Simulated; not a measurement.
The reference is Mg$_{2}$Ge in the anti-fluorite structure (space group Fm-3m, No. 225; a = 6.364 Å). Axes: x, y, z lie along the cube axes.

It is then changed as follows: the cell is stretched by 4.73 % along z with no lateral relaxation; the atoms relax in the strained cell.

Levels (PAW): PBEsol (420 eV, no spin-orbit coupling); r2SCAN (500 eV, no SOC).

The geometry is relaxed with PBEsol.

- PBEsol gap character = absent
- PBEsol band gap = zero
- PBEsol pressure = -2.2 GPa

With r2SCAN at the same geometry, the gap character changes from absent to indirect, Γ → X; the band gap goes from zero to 0.33 eV; the electron mass is 0.51 mₑ along x, 0.19 mₑ along y, 0.21 mₑ along z (at X); the pressure is nearly the same (-2.2 GPa against -2.3 GPa).

Single points use the geometry relaxed with PBEsol. Their cutoffs differ, which shifts pressures a little. Effective masses come from finite differences of ±0.01 Å⁻¹. No phonon test of stability was made. The final runs are not spin-polarised. The zero or small gap of Mg2Ge can change with the level of theory. Labels are those of the standard path for the cell's own space group.
